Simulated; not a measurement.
The reference is TiC in the rock salt structure (space group Fm-3m, No. 225; a = 4.3331 Å; relaxed with 0.1 eV smearing). Axes: x, y, z lie along the cube axes.

(Cell as relaxed with PBE.)

Levels (PAW): PBE (420 eV, scalar-relativistic without spin-orbit coupling); PBEsol (420 eV, without spin-orbit coupling).

Each level relaxes its own structure.

```csv
base,PBE,PBEsol
volume per atom,10.17 Å³,9.89 Å³
lattice parameter a,4.333 Å,4.293 Å
band gap,zero,zero
```

The change: the symmetric strain tensor [-0.0127 0.0085 0.0072; 0.0085 -0.0107 -0.0023; 0.0072 -0.0023 -0.0164], atoms relaxed at fixed cell.

```csv
quantity,PBE,PBEsol
energy relative to the base (free energy F),+16 meV/atom,___
"pressure (mean of the normal stresses, compression positive)",10.9 GPa,___
```

Q: Given the PBE results, estimate those of PBEsol.

A: 
- energy relative to the base (free energy F), PBEsol: +17 meV/atom
- pressure (mean of the normal stresses, compression positive), PBEsol: 11.7 GPa

PBE's energy relative to the base lies 0.5 meV/atom below PBEsol's; PBE's pressure lies 0.73 GPa below PBEsol's. Neither level is exact; PBEsol is the comparison here, not a measurement.

No phonon test of stability was made. The base started in Pnma and relaxed to Fm-3m at this level. The final runs are not spin-polarised.
